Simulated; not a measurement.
Band structure of FeS₂ (Pnnm, 6 atoms in the cell).

```yaml
crystal:
  lattice:
    - [4.50572, 0.00000, 0.00000]
    - [0.00000, 5.49421, 0.00000]
    - [0.00000, 0.00000, 3.43884]
  atoms:
    - { symbol: Fe, position: [0.50000, 0.50000, 0.50000] }
    - { symbol: Fe, position: [0.00000, 0.00000, 0.00000] }
    - { symbol: S, position: [0.29959, 0.87818, 0.50000] }
    - { symbol: S, position: [0.70041, 0.12182, 0.50000] }
    - { symbol: S, position: [0.79959, 0.62182, 0.00000] }
    - { symbol: S, position: [0.20041, 0.37818, 0.00000] }
```

Method: PBE (plane waves, PAW).

Settings: kpoints.mp_grid.grid = 4 3 5; hamiltonian.xc = pbe; hamiltonian.pseudopotentials = {kind: paw} (the program's default PAW files); scf.occupations.method = fixed; kpoints.band_path.npoints = 8.

The starting cell comes from a database of computed structures (which also holds hypothetical and non-ambient phases and stackings), without a prior relaxation at this level. Its lattice was rescaled by a random factor within 2.5 % of one.

Problem. Predict the gap along the standard path and the places of the band edges.

Solution. The gap along the path is 0.75 eV, from a point between Y and Γ to U; the smallest direct gap on it is 1.04 eV.

Levels in eV from the top of the valence band on the path, bands 25 to 32:
| point | 25 | 26 | 27 | 28 | 29 | 30 | 31 | 32 |
|---|---|---|---|---|---|---|---|---|
| Γ | -0.89 | -0.69 | -0.65 | -0.48 | 1.17 | 1.30 | 2.59 | 2.89 |
| X | -0.83 | -0.83 | -0.35 | -0.35 | 1.32 | 1.32 | 1.56 | 1.56 |
| S | -0.70 | -0.70 | -0.29 | -0.29 | 1.39 | 1.39 | 1.86 | 1.86 |
| Y | -0.61 | -0.61 | -0.10 | -0.10 | 1.64 | 1.64 | 1.83 | 1.83 |
| Z | -0.76 | -0.76 | -0.31 | -0.31 | 1.07 | 1.07 | 2.26 | 2.26 |
| U | -1.27 | -1.27 | -0.33 | -0.33 | 0.75 | 0.75 | 2.05 | 2.05 |
| R | -0.55 | -0.55 | -0.31 | -0.31 | 1.58 | 1.58 | 1.90 | 1.90 |
| T | -1.01 | -1.01 | -0.80 | -0.80 | 1.22 | 1.22 | 1.80 | 1.80 |

Keys are those of the program.
